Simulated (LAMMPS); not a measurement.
Surface tension of liquid Ni over temperature.

Computed with classical MD, pair style eam, the elements' _smf7.eam files (smf7), run in LAMMPS.

```tsv
T (K)	surface tension	excess energy
1730	1.02 ± 0.03 N/m	1.5 J/m²
1990	0.97 ± 0.04 N/m	1.5 J/m²
2330	0.85 ± 0.03 N/m	1.5 J/m²
```

Caution (row 1730): this liquid lies under the melting point of about 1810 K that EAM-type smf7 gives, so it is undercooled.

The ± values are statistical; the model's systematic error is not in them.
